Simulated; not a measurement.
**AlB2-type AlB2**

These are r²SCAN0 (plane waves, PAW) values and carry that method's errors.

Numerical settings: plane-wave cutoff 520 eV, 12×12×8 k mesh (along the axes of the cell as run), Fermi–Dirac smearing 0.05 eV, scalar-relativistic PAW data made under PBE.

Cell (relaxed at this level):

```
CELL_PARAMETERS angstrom
      1.49177    -2.58381     0.00000
      1.49177     2.58381     0.00000
      0.00000     0.00000     3.26451
ATOMIC_POSITIONS crystal
  Al 0.00000 0.00000 0.00000
  B  0.33333 0.66667 0.50000
  B  0.66667 0.33333 0.50000
```

| Property | Result |
|---|---|
| lattice parameter a | 2.984 Å |
| c axis length | 3.265 Å |

Measured, for comparison: lattice constant a 3.006 Å, lattice parameter c 3.255 Å (300 K, not corrected to a static lattice, Al-deficient sample, Al0.89B2; as tabulated in Loa et al. (2002), arXiv:cond-mat/0206051). Computed (rounded) less measured: lattice constant a -0.7 %, lattice parameter c +0.3 %. A static lattice is as a rule a little smaller and stiffer than an uncorrected measurement, which narrows the difference in the lattice constant a and would widen misses of the other sign.

Static lattice: no zero-point or thermal effects.
